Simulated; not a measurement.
A stack in vacuum: AlN-ML (1×1) on BP-ML (1×1), started at parallel, shifted by (1/3,2/3) (BP-ML is planar boron phosphide; facing Al atop P, held by symmetry; BP-ML and AlN-ML a predicted or substrate-bound sheet, here free; layers strained to one cell).

Levels used, each named beside its values: PBE+D3(BJ) (plane waves to 420 eV, PAW); HSE06 (plane waves to 420 eV, PAW). Geometries and values that name no level are of the first. Spin–orbit coupling is left out; PBE gaps are too small against experiment. Its k-point mesh 12×12×1, Fermi–Dirac width 0.01 eV. HSE06 ran on meshes of its own (9×9×1); its edges and gaps are taken over the mesh and over extra points off it, mostly where PBE has its edges. A dipole correction is on.

Problem. Predict its spacing, binding, gap and band alignment.

Solution. The gap between facing atomic planes comes out as 3.21 Å, the step of the vacuum level across the stack (top less bottom) is +0.38 eV and the in-plane strain of AlN-ML against the same sheet relaxed alone comes out as +2.7 %. The interaction energy of the frozen layers is -25.4 meV/Å², the interaction energy without the D3 term at this geometry is -0.9 meV/Å² and the PBE gap over the mesh and listed points off it is 0.83 eV, direct. The valence and conduction edges under the vacuum level of the lower face is 5.14 and 4.30 eV, the HSE06 gap at the same geometry is 1.55 eV and the valence and conduction offsets, upper less lower, from the shift of the potential inside the sheets is +0.08 and +1.83 eV. The pair of offsets from the separate layers' vacuum levels is -0.09 and +1.66 eV. The alignment is type II (staggered) by the first pair of offsets, but the valence edges lie nearly level, and the second pair would make it type I (straddling).
